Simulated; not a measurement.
Relaxation of the outer planes of the (111) surface of RuAl in its 1x1 cell (cut with top plane Ru, bottom plane Ru), outermost plane spacing 0.87 Å in the ideal cut (one of several cuts of this face), with 1 Ru a cell over the bulk's ratio.

All values below come from PBE (plane waves to 420 eV, PAW).

Model: 13-atom slab, Al6Ru7, 10.4 Å thick at the start (thin: gaps and levels are the slab's own), 10x10x1 mesh, Fermi-Dirac 0.1 eV, dipole correction, all atoms relaxed; start symmetry kept, larger cells not searched; no spin, no spin-orbit, no U.

```json
[
 {"plane": "1", "atoms": "Ru", "bulk spacing to the next (Å)": "0.867", "relaxed spacing (Å)": "0.705", "change (%)": "-18.7", "rumpling (Å)": "0.00"},
 {"plane": "2", "atoms": "Al", "bulk spacing to the next (Å)": "0.867", "relaxed spacing (Å)": "0.764", "change (%)": "-11.8", "rumpling (Å)": "0.00"}
]
```
